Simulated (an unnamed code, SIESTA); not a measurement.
**Code comparison for GeTe (R3m, 2 atoms in the cell)**

Self-consistent single point.

```yaml
crystal:
  lattice:
    - [2.06852, 1.19426, 3.63341]
    - [-2.06852, 1.19426, 3.63341]
    - [0.00000, -2.38853, 3.63341]
  atoms:
    - { symbol: Ge, position: [0.99223, 0.99223, 0.99223] }
    - { symbol: Te, position: [0.52878, 0.52878, 0.52878] }
```

Shared settings, as the unnamed code writes them: kpoints.mp_grid.grid = 8 8 8; magnetization.spin_orbit = true; scf.occupations.method = fixed. Potentials and cutoffs stand in the table.

```json
[
 {"code": "unnamed code", "model": "PBE with spin-orbit coupling, default PAW files", "pressure (GPa)": "3.05", "largest force (eV/Å)": "0.339", "gap on the mesh (eV)": "0.354", "cutoff": "default"},
 {"code": "SIESTA", "model": "GGA PBE with spin-orbit coupling, numerical atomic orbitals DZP, PseudoDojo PBE fully relativistic norm-conserving potentials (rewritten from UPF to PSML)", "pressure (GPa)": "–", "largest force (eV/Å)": "0.784", "gap on the mesh (eV)": "0.374", "cutoff": "grid 350 Ry"}
]
```

A dash marks a value that a program does not give, or that is left out as unsure.

Gaps are read on the mesh.

The spread over the programs that give each value: largest force within 0.445 eV/Å; gap on the mesh within 0.020 eV.

SIESTA uses small atom-centred bases, whose incompleteness enters pressures, forces and empty levels differently from a plane-wave cutoff.

The starting cell comes from a database of computed structures (which also holds hypothetical and non-ambient phases and stackings), without a prior relaxation at this level. Its lattice was rescaled by a random factor within 2.5 % of one.

Keys are those of the unnamed code.
